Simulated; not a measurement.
Starting structure for CO on the 1x1 (10-10) surface of wurtzite GaN (cut with top plane Ga + N), one in a 2x1 cell, started at the site 'top N'.

Host crystal: wurtzite GaN, with a band gap (PBE, scalar-relativistic without spin-orbit coupling).

```yaml
crystal:
  lattice:
    - [6.43695, 0.00000, 0.00000]
    - [0.00000, 5.24310, 0.00000]
    - [0.00000, 0.00000, 28.50000]
  atoms:
    - { symbol: Ga, position: [0.25000, 0.02811, 0.34683] }
    - { symbol: Ga, position: [0.75000, 0.02811, 0.34683] }
    - { symbol: N, position: [0.25000, 0.37330, 0.33765] }
    - { symbol: N, position: [0.75000, 0.37330, 0.33765] }
    - { symbol: Ga, position: [0.00000, 0.49269, 0.36591] }
    - { symbol: Ga, position: [0.50000, 0.49269, 0.36591] }
    - { symbol: N, position: [0.00000, 0.86834, 0.36879] }
    - { symbol: N, position: [0.50000, 0.86834, 0.36879] }
    - { symbol: Ga, position: [0.00000, 0.00004, 0.43656] }
    - { symbol: Ga, position: [0.50000, 0.00004, 0.43656] }
    - { symbol: N, position: [0.00000, 0.37432, 0.43473] }
    - { symbol: N, position: [0.50000, 0.37432, 0.43473] }
    - { symbol: Ga, position: [0.25000, 0.49484, 0.46645] }
    - { symbol: Ga, position: [0.75000, 0.49484, 0.46645] }
    - { symbol: N, position: [0.25000, 0.87236, 0.46737] }
    - { symbol: N, position: [0.75000, 0.87236, 0.46737] }
    - { symbol: Ga, position: [0.25000, 0.99484, 0.53355] }
    - { symbol: Ga, position: [0.75000, 0.99484, 0.53355] }
    - { symbol: N, position: [0.25000, 0.37236, 0.53263] }
    - { symbol: N, position: [0.75000, 0.37236, 0.53263] }
    - { symbol: Ga, position: [0.00000, 0.50004, 0.56344] }
    - { symbol: Ga, position: [0.50000, 0.50004, 0.56344] }
    - { symbol: N, position: [0.00000, 0.87432, 0.56527] }
    - { symbol: N, position: [0.50000, 0.87432, 0.56527] }
    - { symbol: Ga, position: [0.00000, 0.99269, 0.63409] }
    - { symbol: Ga, position: [0.50000, 0.99269, 0.63409] }
    - { symbol: N, position: [0.00000, 0.36834, 0.63121] }
    - { symbol: N, position: [0.50000, 0.36834, 0.63121] }
    - { symbol: Ga, position: [0.25000, 0.52811, 0.65317] }
    - { symbol: Ga, position: [0.75000, 0.52811, 0.65317] }
    - { symbol: N, position: [0.25000, 0.87330, 0.66235] }
    - { symbol: N, position: [0.75000, 0.87330, 0.66235] }
    - { symbol: C, position: [0.25000, 0.87330, 0.72621] }
    - { symbol: O, position: [0.25000, 0.87330, 0.76656] }
```

These are PBE (plane waves to 420 eV, PAW) values and carry that method's errors.

Set-up: 34 atoms, 9.3 Å thick at the start under the adsorbate (thin: gaps and levels are the slab's own); mesh 3x4x1; 0.01 eV smearing; dipole correction on; 16 atoms held, the rest relaxed; held to the start's symmetry, so lower structures may exist; no spin, no spin-orbit, no U, no dispersion correction. Held atoms (counted from 1): 1, 2, 3, 4, 5, 6, 7, 8, 9, 10, 11, 12, 13, 14, 15, 16.

Question: Which atoms move most when this structure relaxes, how far, and what energy is gained?

Answer: the energy falls by 3.96 eV. At the end it is bonded to Ga + N. In PBE it is, or lies within 0.03 eV of, the lowest of the starts that converged. The carbon atom (C33, counted from 1) moves most, by 1.13 Å: 0.97 Å sideways along y and 0.59 Å down towards the surface. The oxygen goes with it, and host atoms end up to 0.65 Å from their places in the clean slab.

Path of the relaxation:

| step | E − E_final (eV) |
|---|---|
| 1 | 3.961 |
| 7 | 0.824 |
| 13 | 0.595 |
| 19 | 0.490 |
| 24 | 0.441 |
| 31 | 0.376 |
| 37 | 0.117 |
| 44 | 0.000 |
